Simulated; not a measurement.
## V5Si3, response to strain

Base system: V₅Si₃ (space group I4/mcm, No. 140; a = 9.3088 Å, c = 4.6773 Å). Axes: x, y, z lie along a, b, c of the conventional cell.

Strains are applied to the cell and any free atomic positions relax.

Level of theory: PBEsol/PAW, no spin-orbit coupling.

Candidates:
(a) isotropic strain −1.31 %
(b) tensor shear ε_xz = +1.52 %
(c) tensor shear ε_xz = +0.86 %

Notes on the quantities. energy relative to the base: free energy F.

Task: Order them by energy relative to the base, highest first.

Result: (a) isotropic strain −1.31 % (+13 meV/atom), (b) tensor shear ε_xz = +1.52 % (+4.0 meV/atom), (c) tensor shear ε_xz = +0.86 % (+1.3 meV/atom)

Without a gap, meshes like the base's 9×9×9 leave anisotropic stresses uncertain by several tenths of a GPa, and small strain energies with them. No phonon test of stability was made. Starting moments died away, wholly or in part, for the base; another magnetic solution may exist. The final runs are not spin-polarised.
